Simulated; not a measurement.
A calculation on Li2O2 (P6₃/mmc, No. 194) returned lattice constant a 3.107 Å, lattice parameter c 7.535 Å, equilibrium volume per atom 7.87 Å³/atom, formation enthalpy -1.521 eV/atom.

### Question
Which level of theory produced these numbers?
A. PBEsol
B. PBE-D3(BJ)
C. PBE-D4
D. PBE

### Answer
B, PBE-D3(BJ)

The others give: PBE-D4 3.135 Å, 7.626 Å, 8.12 Å³/atom, -1.482 eV/atom; PBE 3.161 Å, 7.691 Å, 8.32 Å³/atom, -1.408 eV/atom; PBEsol 3.123 Å, 7.565 Å, 7.99 Å³/atom, -1.452 eV/atom.

Unless a cell is named, each level is at its own relaxed cell (PBE 8.32, PBE-D3(BJ) 7.87, PBE-D4 8.12, PBEsol 7.99 Å³/atom).

Caveats: the relaxation could not lower the start's symmetry, so the cell can be a saddle point above a distorted one (PBE-D4, PBE, PBEsol, PBE-D3(BJ)). The program's density-functional and Hartree–Fock values are scalar-relativistic unless marked +SOC, with PAW data made under PBE.
